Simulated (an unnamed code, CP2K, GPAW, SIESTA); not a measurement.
## ZnF2 (P4_2/mnm, 6 atoms in the cell) computed with different codes at matched settings

Band-structure calculation.

```
ZnF2
1.0
    4.70000     0.00000     0.00000
    0.00000     4.70000     0.00000
    0.00000     0.00000     3.13000
Zn F
2 4
Direct
  0.00000   0.00000   0.00000
  0.50000   0.50000   0.50000
  0.30300   0.30300   0.00000
  0.80300   0.19700   0.50000
  0.19700   0.80300   0.50000
  0.69700   0.69700   0.00000
```

Shared settings, as the unnamed code writes them: kpoints.mp_grid.grid = 5 5 7; scf.occupations.method = fermi_dirac; scf.occupations.width = 0.01 eV. Potentials and cutoffs stand in the table.

```json
[
 {"code": "CP2K", "model": "PBE, GPW, DZVP-MOLOPT-SR-GTH basis, GTH-PBE potentials (GTH_POTENTIALS)", "gap along the path (eV)": "3.54", "smallest direct gap (eV)": "3.54", "cutoff": "grid 600 Ry"},
 {"code": "unnamed code", "model": "PBE, default PAW files", "gap along the path (eV)": "3.58", "smallest direct gap (eV)": "3.58", "cutoff": "420 eV"},
 {"code": "SIESTA", "model": "GGA PBE, numerical atomic orbitals DZP, PseudoDojo PBE standard norm-conserving potentials (rewritten from UPF to PSML)", "gap along the path (eV)": "4.31", "smallest direct gap (eV)": "4.33", "cutoff": "grid 300 Ry"},
 {"code": "GPAW", "model": "PBE, GPAW PAW datasets PBE (gpaw-data 1.0.1)", "gap along the path (eV)": "3.52", "smallest direct gap (eV)": "3.52", "cutoff": "950 eV"}
]
```

The spread over the programs that give each value: gap along the path within 0.79 eV; smallest direct gap within 0.81 eV.

CP2K and SIESTA use small atom-centred bases, whose incompleteness enters pressures, forces and empty levels differently from a plane-wave cutoff.

In the gap along the path, SIESTA stands apart from the plane-wave programs.

The starting cell has typed, rounded lattice constants, without a prior relaxation at this level.

Left out of this page: FLEUR (with a known weakness of the program).

Keys are those of the unnamed code.
